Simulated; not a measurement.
Input:

```yaml
crystal:
  lattice:
    - [3.79914, 0.00000, 0.00000]
    - [-1.89957, 3.33011, 0.00000]
    - [0.00000, 0.00000, 6.30521]
  atoms:
    - { symbol: Zn, position: [0.33298, 0.66596, 0.00078] }
    - { symbol: Zn, position: [0.66702, 0.33404, 0.50078] }
    - { symbol: S, position: [0.33514, 0.67029, 0.37422] }
    - { symbol: S, position: [0.66486, 0.32971, 0.87422] }
```

No spin polarisation.

All numbers come from plane-wave PAW DFT at the PBE level (unnamed code 420 eV), scalar-relativistic without spin-orbit coupling. k-mesh 10×10×5 (Γ-centred); smearing 0.05 eV (Fermi–Dirac).

**Question.** What valence-band top at Γ (three highest levels, from the VBM) does the calculation give?

**Answer.** 0.00, -0.05, -0.13 eV.

**Question.** Estimate the band gap.

**Answer.** 2.09 eV.

**Question.** What hole mass does the calculation give?

**Answer.** 0.17 mₑ along x, 1.7 mₑ across (at Γ).

**Question.** Estimate the electron mass.

**Answer.** 0.16 mₑ along z, 0.18 mₑ across (at Γ).

The cells carry an imposed strain or load. Masses are band curvatures over ±0.01 Å⁻¹ around the edge. Stability against distortions was not tested. The cell was made from ZnS in the wurtzite structure (space group P6_3mc, No. 186) by this change: uniaxial strain ε_xx = −1.20 %.
